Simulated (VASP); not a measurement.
**IrO2: energy against strain**

IrO2 (rutile, P4_2/mnm, 10.960 Å³/atom and stress up to 0.28 GPa in the relaxed cell, c along z) under an equal strain ε along x and y, with z held. PBE in VASP (plane waves, PAW), 600 eV, 10×10×14 Γ-centred mesh, Methfessel-Paxton smearing 0.10 eV; ions are relaxed, or left where forces stay under 0.02 eV/Å, within the symmetry of each cell.

Here s stands for strain and y for E less E0.

```csv
strain (%),E less E0 (meV/atom)
-2.50,?
-1.50,9.12
-1.00,4.03
0.00,0.00
0.50,0.87
1.50,8.02
```

Fit y of the 5 rows that show it with a parabola. Least squares gives y = 0.009 - 0.3337·s + 3.7959·s². Residuals (row less fit): 0.070, -0.109, -0.009, 0.079, -0.029; standard error 0.109 (degrees of freedom: 2). Twice the quadratic coefficient over the volume, 2 × 3.7959 meV × 10⁴ × 0.1602 / 10.960 Å³, is the elastic constants 2(C11 + C12) = about 1100 GPa.

Predict the withheld y at s = -2.50 from the fit, and compare with the calculation.

y = 0.009 - 0.3337 × (-2.5) + 3.7959 × (-2.5)² = 24.568 meV/atom. The calculation gives 25.82 meV/atom, 1.252 meV/atom above the prediction (4.8 % of the range of y in the table). The row lies outside the fitted rows, so this is an extrapolation. From the scatter of the fitted rows alone, a prediction at this place has a standard error of 0.301 meV/atom, so the miss is 4.2 times that.

A polynomial of degree 3 through the 9 other runs of the series gives 25.78 there, so most of the miss is curvature that the fit leaves out. In a metal these values are sensitive to mesh and smearing; energies are taken to zero smearing, stresses follow the free energy. The runs aren't spin-polarised. Spin-orbit coupling is left out, which can shift these values for the heavy elements here. Rows are the converged runs of the series near zero and its far end, less any whose ions stayed unrelaxed beside relaxed ones; series whose fitted rows scatter by over a few per cent of the range, as at a crossing or softening among them, aren't shown in this form. Most that stay on the fit to the last digits aren't either.
